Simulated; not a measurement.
Start of a relaxation of zinc blende CdSe, (001) cell, strained to CdTe -3.0% (CdSe held in this type, which need not be the stable form; held in plane at the lattice of CdTe strained by -3 %):

```yaml
crystal:
  lattice:
    - [4.53939, 0.00000, 0.00000]
    - [0.00000, 4.53939, 0.00000]
    - [0.00000, 0.00000, 6.05862]
  atoms:
    - { symbol: Cd, position: [0.00000, 0.00000, 0.00000] }
    - { symbol: Se, position: [0.50000, 0.00000, 0.25000] }
    - { symbol: Cd, position: [0.50000, 0.50000, 0.50000] }
    - { symbol: Se, position: [0.00000, 0.50000, 0.75000] }
```

Calculation: PBE (plane waves to 420 eV, PAW). Spin–orbit coupling is left out. Its k-point mesh 7×7×5, Fermi–Dirac width 0.01 eV.

Held fixed: cell quantities a, b, angles; free forces relaxed under 0.01 eV/Å.

Question: What does it relax into, and how much energy is released?

Answer: The energy falls by 0.016 eV, and the end has space group I-4m2, which the start had and the run cannot lower.

```yaml
crystal:
  lattice:
    - [4.53939, 0.00000, 0.00000]
    - [0.00000, 4.53939, 0.00000]
    - [0.00000, 0.00000, 5.87555]
  atoms:
    - { symbol: Cd, position: [0.00000, 0.00000, 0.00000] }
    - { symbol: Se, position: [0.50000, 0.00000, 0.25000] }
    - { symbol: Cd, position: [0.50000, 0.50000, 0.50000] }
    - { symbol: Se, position: [0.00000, 0.50000, 0.75000] }
```
